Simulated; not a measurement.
Base system: Sb (space group I4_132, No. 214; a = 7.9822 Å; a hypothetical phase, not in the database extracts checked; relaxed with 0.1 eV smearing). Axes: x, y, z lie along the cube axes.

All numbers come from PBEsol (PAW, spin-orbit coupling left out).

For the base:

```
Quantity                            Value
-----------------------------  ----------
Shortest interatomic distance  5.333 bohr
```

It is then changed as follows: strain tensor (xx, yy, zz, yz, xz, xy) = (+2.44, −0.46, −1.74, +0.25, −1.07, −0.56) %; the atoms relax in the strained cell.

Problem. Estimate the effect on the largest internal atomic displacement.

Solution. The largest internal atomic displacement amounts to 0.025 Å.

Problem. What does the calculation give for the energy relative to the base after the change?

Solution. The energy falls by 0.4 meV/atom. At these settings (10×10×10 k-mesh, 0.1 eV smearing) the cubic base is thus no minimum: its symmetry holds it in place, and this strain lets it go lower.

Problem. How does this affect the stress?

Solution. The stress (xx, yy, zz, yz, xz, xy; compression positive) comes out as (0.0, -0.1, -0.1, 0.0, 0.0, 0.0) GPa.

Problem. Estimate the effect on the shortest interatomic distance.

Solution. The shortest interatomic distance falls by 0.0175 bohr to 5.316 bohr.

No phonon test of stability was made.
